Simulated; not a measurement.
Take HfO2 (space group P4_2/nmc, No. 137; a = 3.604 Å, c = 5.264 Å) as the base.

The other end (x = 1) is ZrO₂ (space group P4_2/nmc, No. 137): 11.54 Å³/atom, gap 4.04 eV; this end may not be an ambient phase.

The values are results of PBE (PAW, no SOC), not measurements.

Base values:

```
Item        Value
--------  -------
Band gap  4.67 eV
```

The change: Zr replaces 50.0 % of the Hf, ordered in a cell of 12 atoms (starting symmetry P2_1/m) and fully relaxed.

Starting cell:

```xyz
12
Lattice="-3.6121 0.0000 0.0000 0.0000 0.0000 -5.2755 0.0000 -7.2242 0.0000" Properties=species:S:1:pos:R:3 pbc="T T T"
Zr     0.0000     0.0000     0.0000
Hf     0.0000    -3.6121     0.0000
Hf    -1.8061    -5.4182    -2.6377
Zr    -1.8061    -1.8061    -2.6377
O      0.0000    -5.4182    -4.2561
O      0.0000    -1.8061    -4.2561
O      0.0000    -5.4182    -1.6183
O      0.0000    -1.8061    -1.6183
O     -1.8061     0.0000    -3.6572
O     -1.8061    -3.6121    -3.6572
O     -1.8061     0.0000    -1.0194
O     -1.8061    -3.6121    -1.0194
```

Q: Estimate the effect on the gap character and band gap.

A: The gap character (in this cell's own zone, which can be folded) amounts to indirect, Y₂ → Γ; the band gap falls by 0.39 eV, from 4.67 eV to 4.28 eV.

These are small ordered cells, not random alloys; other orderings at the same x differ. Spin-orbit coupling, missing from the scalar runs, can matter with Hf. Stability against distortions was not tested. This is not the structure that HfO2 has at room temperature and ambient pressure. This is not the structure that ZrO2 has at room temperature and ambient pressure. k-point labels follow each cell's own Brillouin zone.
